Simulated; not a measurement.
Cost and result by functional for the adsorption energy of CO on the 1x1 (100) surface of monoclinic ZrO2 (cut with top plane 2 O), one in a 1x1 cell, started at the site 'over Zr at depth 1.1 Å', in the program (plane waves, PAW). Single points on the PBE structure, on one kind of machine; costs are rough ratios of the slab run's core time (references not counted) to the cheapest single point. r2SCAN's cost holds its higher cutoff (500 against 420 eV). Differences are taken against HSE06 for comparison alone: no measured value is at hand, so the table doesn't rank accuracy. HSE06 ran on a coarser k-mesh, which lowers its cost and may carry part of its shift.

Host crystal: monoclinic ZrO2, with a band gap (PBE, scalar-relativistic without spin-orbit coupling).

Slab: 26 atoms, 9.4 Å thick at the start under the adsorbate (thin: gaps and levels are the slab's own); k 4x4x1, smearing 0.01 eV, dipole-corrected; 12 atoms held, the rest relaxed; no symmetry held; no spin, no spin-orbit, no U, no dispersion correction. At the end it is bonded to Zr. In PBE it is, or lies within 0.03 eV of, the lowest of the starts that converged. These notes are the PBE run's. Adsorption energies are against CO(g). A negative adsorption energy means that the adsorbate is more stable on the surface than in its reference.

```json
[
 {"functional": "RPBE", "relative cost": "1", "adsorption energy (eV)": "-0.27", "less HSE06 (eV)": "0.18"},
 {"functional": "r2SCAN", "relative cost": "2", "adsorption energy (eV)": "-0.58", "less HSE06 (eV)": "-0.13"},
 {"functional": "HSE06", "relative cost": "20", "adsorption energy (eV)": "-0.45", "less HSE06 (eV)": "0.00"},
 {"functional": "PBE (the relaxed run's value)", "relative cost": "–", "adsorption energy (eV)": "-0.46", "less HSE06 (eV)": "-0.01"}
]
```

The values span 0.31 eV, while the single points' costs differ by a factor of roughly 20. Differences are of unrounded values.

The program is an electronic-structure code.
